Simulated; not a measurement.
Consider the following.

```yaml
crystal:
  lattice:
    - [0.00000, 3.09427, 2.15812]
    - [1.24936, 0.00000, 2.15812]
    - [1.24936, 3.09427, 0.00000]
  atoms:
    - { symbol: B, position: [0.00020, 0.00020, 0.99980] }
    - { symbol: N, position: [0.66650, 0.66650, 0.33350] }
```

All values below come from PBEsol+D3BJ, rigid bands (plane waves, PAW, scalar-relativistic). Condition of this run: hydrostatic pressure 2 GPa (the target of the relaxation). Geometry: cell and atoms relaxed with PBEsol+d3bj, then loaded as said.

Question: What conductivity effective mass do dilute holes have at 300 K?

Answer: 0.92 (x), 1.37 (y), 0.67 (z) mₑ.

Question: What conductivity effective mass do dilute electrons have at 300 K?

Answer: 2.2 (x), 0.70 (y), 0.21 (z) mₑ.

Question: And the band gap?

Answer: 2.96 eV at this level; semilocal functionals usually fall short of the measured gap.

Rigid bands, one relaxation time for all states, no polarons. Spin-orbit coupling is left out. Geometry: cell and atoms relaxed with PBEsol+D3(BJ).

PBEsol with a dispersion correction tends to overbind, so the cell can be several per cent short, in bad cases over ten, which usually narrows a gap. The crystal is layered BN under load, with flat sheets normal to y in a hypothetical orthorhombic stacking (space group Fmm2), so its gap and masses are not those of ordinary hexagonal BN.
